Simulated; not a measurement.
Take SiC in the zinc blende structure (space group F-43m, No. 216) as the base.

```cif
data_C4Si4
_chemical_formula_sum 'C4 Si4'
_space_group_name_H-M_alt 'F-43m'
_space_group_IT_number 216
_space_group_name_Hall 'F -4 2 3'
_cell_length_a 4.35634
_cell_length_b 4.35634
_cell_length_c 4.35634
_cell_angle_alpha 90.000
_cell_angle_beta 90.000
_cell_angle_gamma 90.000
loop_
_atom_site_label
_atom_site_type_symbol
_atom_site_symmetry_multiplicity
_atom_site_Wyckoff_symbol
_atom_site_fract_x
_atom_site_fract_y
_atom_site_fract_z
_atom_site_occupancy
C1 C 4 c 0.25000 0.25000 0.25000 1
Si1 Si 4 a 0.00000 0.00000 0.00000 1
```
(The calculation used a cell of 2 atoms; values per cell refer to that cell.)

Method: r2SCAN (plane waves to 500 eV, PAW, scalar-relativistic without spin-orbit coupling).

Before the change:

The electron mass is 0.64 mₑ along k, 0.23 mₑ across (at X) and the smallest direct gap is 5.05 eV.

The change: cell and atoms relaxed at a pressure of 9 GPa.

### Question
What does the calculation give for the electron mass after the change?

### Answer
The electron mass changes from 0.64 mₑ along k, 0.23 mₑ across (at X) to 0.63 mₑ along k, 0.22 mₑ across (at X).

### Question
Estimate the effect on the smallest direct gap.

### Answer
The smallest direct gap increases by 0.046 eV to 5.09 eV.

### Question
Estimate the mean deformation potential ΔEg/Δln V of the indirect gap (valence band edge at Γ, conduction band edge at X) over this change.

### Answer
The mean deformation potential ΔEg/Δln V of the indirect gap comes out as +0.7 eV: unlike the smallest direct gap, the indirect gap shrinks under pressure.

Load acts through the strain it causes; cell and atoms are relaxed under it. Masses are band curvatures over ±0.01 Å⁻¹ around the edge. Along k means along the line from Γ to the band edge. No phonon test of stability was made. Competing high-pressure phases were not computed.

The program is a first-principles code.
